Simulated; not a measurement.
We consider CdSe (Fm-3m, No. 225, 2 atoms in the cell; start mp-1055; high-pressure phase), described by PBEsol (PAW).

Run with plane-wave cutoff 520 eV, 16×16×16 k mesh, Fermi–Dirac smearing 0.05 eV, scalar-relativistic PAW data made under PBE.

Cell (relaxed at this level):

```cif
data_Cd4Se4
_chemical_formula_sum 'Cd4 Se4'
_space_group_name_H-M_alt 'Fm-3m'
_space_group_IT_number 225
_space_group_name_Hall '-F 4 2 3'
_cell_length_a 5.62770
_cell_length_b 5.62770
_cell_length_c 5.62770
_cell_angle_alpha 90.000
_cell_angle_beta 90.000
_cell_angle_gamma 90.000
loop_
_atom_site_label
_atom_site_type_symbol
_atom_site_symmetry_multiplicity
_atom_site_Wyckoff_symbol
_atom_site_fract_x
_atom_site_fract_y
_atom_site_fract_z
_atom_site_occupancy
Cd1 Cd 4 a 0.00000 0.00000 0.00000 1
Se1 Se 4 b 0.50000 0.50000 0.50000 1
```
(The calculation used a cell of 2 atoms; values per cell refer to that cell.)

Estimate the bulk modulus B0 that the calculation returns.


* **bulk modulus B0**: 71.2 GPa

The run finds no gap.

Note: the bulk modulus is −V dP/dV from two relaxed cells at ±2 % in volume; the relaxation could not lower the start's symmetry, so the cell can be a saddle point above a distorted one.

Computed values are for the static lattice.

It cost around 50 core-seconds (rough) of CPU time.

A start named mp-… is a Materials Project structure, which need not be a measured phase.
